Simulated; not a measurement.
A structure of zinc blende CdS, (110) cell, strained to InAs (CdS held in this type, which need not be the stable form; held in plane at the lattice of InAs) (the substrate's cell is 0.2 % off cubic on its mesh, so the two in-plane strains differ) off equilibrium:

```
CELL_PARAMETERS angstrom
      4.37775     0.00000     0.00000
      0.00000     6.17891     0.00000
      0.00000     0.00000     4.07717
ATOMIC_POSITIONS crystal
  Cd 0.00000 0.00000 0.00000
  S  0.50000 0.25000 0.00000
  Cd 0.50000 0.50000 0.50000
  S  0.00000 0.75000 0.50000
```

These are PBE (plane waves to 420 eV, PAW) values and carry that method's errors. Spin–orbit coupling is left out. Its k-point mesh 7×5×8, Fermi–Dirac width 0.01 eV.

**Question.** What forces act on the atoms (eV/Å, in the order given), and what is the pressure?

**Answer.** 
```json
[
 {"atom": "Cd1", "Fx": "0.000", "Fy": "0.254", "Fz": "0.000"},
 {"atom": "S2", "Fx": "0.000", "Fy": "-0.254", "Fz": "0.000"},
 {"atom": "Cd3", "Fx": "0.000", "Fy": "0.254", "Fz": "0.000"},
 {"atom": "S4", "Fx": "0.000", "Fy": "-0.254", "Fz": "0.000"}
]
```

Pressure: -2.44 GPa.
